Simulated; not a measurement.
## Antifluorite Rb2S

Computed with HSE06+SOC (plane waves, PAW).

Numerical settings: plane-wave cutoff 460 eV, 6×6×6 k mesh, Fermi–Dirac smearing 0.01 eV, PAW data made under PBE.

Cell: measured lattice: a = b = c = 7.6498 Å, α = β = γ = 90.00°.

```yaml
band_gap: 3.03 eV (on the SCF k mesh) (indirect)
smallest_direct_gap_on_the_k_points_sampled: 3.44 eV
```

Note: cell and atoms aren't relaxed at this level (pressure 1.0 GPa).

The computed numbers hold no vibrational or temperature effects.

The program is a quantum-chemistry and plane-wave code.
